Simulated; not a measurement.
Consider CsCl in the CsCl type structure (space group Pm-3m, No. 221; a = 4.1403 Å).

Computed with r2SCAN, PAW, 500 eV (no SOC).

One change was made to it. Results:

| quantity | base | after |
|---|---|---|
| volume per atom | 35.49 Å³ | 42.01 Å³ |
| valley order (the lowest conduction-band minima on the path, energy above the VBM, named in the base's zone) | Γ 5.91 eV; M along ⟨110⟩ 6.56 eV | Γ 5.25 eV; M along ⟨110⟩ 6.33 eV |
| width of the top valence band | 1.06 eV | 0.73 eV |
| electron mass | – | 0.39 mₑ (at Γ) |

Which change produced these results?
(A) pressure 5 GPa
(B) pressure −1 GPa
(C) pressure 1.5 GPa
(D) pressure −2 GPa
(E) pressure 10 GPa

D, pressure −2 GPa. For comparison, the valley order in the other runs: pressure 5 GPa gives Γ 5.67 eV; M along ⟨110⟩ 6.70 eV; pressure 10 GPa gives Γ 5.43 eV; M along ⟨110⟩ 6.72 eV; pressure −1 GPa gives Γ 5.70 eV; M along ⟨110⟩ 6.48 eV; pressure 1.5 GPa gives Γ 5.84 eV; M along ⟨110⟩ 6.62 eV.

The levels and masses belong to the bands next to the band gap. Load acts through the strain it causes; cell and atoms are relaxed under it. Masses are band curvatures over ±0.01 Å⁻¹ around the edge. No phonon test of stability was made. No other phases were tried under pressure.
